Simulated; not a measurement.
Structure of amorphous Ru16Ga16Si16 (periodic cell):

```
GaRuSi
1.0
    8.65856     0.07883    -0.05987
    0.07883     9.20285    -0.03959
   -0.05987    -0.03959     9.29187
Ru Ga Si
16 16 16
Direct
  0.19543   0.66154   0.51676
  0.96173   0.69243   0.22166
  0.83630   0.88663   0.66131
  0.54961   0.20047   0.88814
  0.68305   0.60316   0.56265
  0.69954   0.62871   0.02867
  0.03776   0.04604   0.84501
  0.03227   0.33121   0.73453
  0.21862   0.78287   0.97260
  0.23626   0.07004   0.33350
  0.69946   0.89835   0.20506
  0.45043   0.76714   0.35929
  0.34121   0.31364   0.12827
  0.31947   0.17617   0.64187
  0.65377   0.36177   0.33844
  0.96497   0.45503   0.42743
  0.42385   0.54452   0.94447
  0.00117   0.29410   0.00085
  0.16957   0.03929   0.07882
  0.18023   0.54531   0.11804
  0.41857   0.93958   0.84601
  0.96273   0.95921   0.32862
  0.77343   0.05585   0.00095
  0.39676   0.50850   0.35443
  0.83573   0.52395   0.80652
  0.47963   0.06498   0.13052
  0.91594   0.80539   0.96464
  0.49996   0.41863   0.70364
  0.04507   0.09836   0.56316
  0.59166   0.08403   0.63066
  0.32649   0.91198   0.55215
  0.18302   0.56524   0.78529
  0.20900   0.40766   0.55252
  0.78313   0.35229   0.57344
  0.69048   0.63602   0.29832
  0.93065   0.70910   0.48909
  0.25867   0.24296   0.88344
  0.46943   0.76745   0.10424
  0.10829   0.81774   0.71924
  0.61486   0.37502   0.06885
  0.64404   0.74530   0.78602
  0.80638   0.18109   0.76883
  0.20906   0.81132   0.24508
  0.87014   0.44619   0.18042
  0.70391   0.11514   0.33391
  0.43018   0.23124   0.41358
  0.66157   0.87594   0.46787
  0.13121   0.30110   0.29733
```

Calculation: PBE, scalar-relativistic without spin-orbit coupling (plane waves to 420 eV, PAW). Neutral PBE cell, which sets geometry, pressure and energy: sampling: a 2×2×2 Γ-centred mesh; Fermi-Dirac width 0.1 eV; no spin polarisation.

It comes from a melt-quench run on a machine-learned potential (CHGNet), relaxed afterwards by DFT. The hot cell started wider than the set density and was brought back towards it in steps. It is the lowest in DFT energy of 3 quenches. It is a model cell: composition and starting density were chosen by hand, and all elements were melted together. No dispersion term was used. Its density started from a set value of 6.88 and ended at 7.14 g/cm³. Cooling (nominally 240 K/ps over its main leg) ran many orders faster than in experiment, which tends to leave more defects and strain. A cell of this size samples the disorder only roughly. Volume and shape were free in the relaxation.

**Question.** Is there a gap between the highest filled and lowest empty levels, counting bands by the number of electrons?

**Answer.** 
| Item | Value |
|---|---|
| Largest force and stress component on a 2×2×2 Γ-centred mesh (the relaxation ran on one k-point at (1/4, 1/4, 1/4)) | 0.29 eV/Å and 0.2 GPa |
| Gap on a 2×2×2 Γ-centred mesh (PBE) | none: the bands overlap by about 0.06 eV, as in a metal |

Neighbours within Ru-Ru 3.56 Å, Ru-Ga 3.14 Å, Ru-Si 3.16 Å, Ga-Ga 2.78 Å, Ga-Si 2.80 Å, Si-Si 2.66 Å count as bonded.
